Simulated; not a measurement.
Functionals compared on the clean (0001) surface of hcp Ru (unreconstructed, in a 2x2 cell), in the program (plane waves, PAW). The structure was relaxed with PBE; the other rows are single points on it. Cutoff 420 eV (500 eV for r2SCAN).

Slab: 16 atoms, 6.3 Å thick at the start (thin: gaps and levels are the slab's own); k 6x6x1, smearing 0.1 eV, dipole-corrected; 8 atoms held, the rest relaxed; start symmetry kept, larger cells not searched; no spin, no spin-orbit, no U. These notes are the PBE run's.

```json
[
 {"functional": "PBE", "work function of the top face (eV)": "5.00", "rough cost of the single point": "–"},
 {"functional": "RPBE", "work function of the top face (eV)": "(withheld)", "rough cost of the single point": "roughly 60 core-seconds"},
 {"functional": "r2SCAN", "work function of the top face (eV)": "5.00", "rough cost of the single point": "about 2.2 core-minutes (a rough figure)"}
]
```

**Question.** What belongs in the gaps?

**Answer.** 
- RPBE, work function of the top face (eV): 4.82

The program is a first-principles code.
